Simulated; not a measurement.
## Effect of pressure 5 GPa on InSb

Start from InSb in the zinc blende structure (space group F-43m, No. 216; a = 6.6350 Å).

One thing is altered: cell and atoms relaxed at a pressure of 5 GPa.

Computed with PBE (PAW; 420 eV plane waves; without spin-orbit coupling), earlier PAW set. Γ-centred 12×12×12 mesh, Fermi–Dirac width 0.05 eV.

```tsv
quantity	base	changed	shift
volume per atom	36.51 Å³	32.86 Å³	-3.65 Å³
density	5.38 g/cm³	5.98 g/cm³	+0.60 g/cm³
shortest interatomic distance	2.873 Å	2.774 Å	-0.099 Å
enthalpy H = E + PV relative to the base's energy	–	+1.08 eV/atom	–
band gap	zero	0.005 eV (at Γ, barely open)	+0.005 eV
```

Spin-orbit coupling, missing from the scalar runs, can matter with Sb. Load acts through the strain it causes; cell and atoms are relaxed under it. Whether these cells are dynamically stable was not tested. Tetrahedral semiconductors of this kind turn to denser phases somewhere between about 1 and 50 GPa; those were not computed, and real InSb has already left the zinc blende structure at 5 GPa, so the compressed cell here is hypothetical. All final runs are without spin polarisation. The zero or small gap of InSb can change with the level of theory.
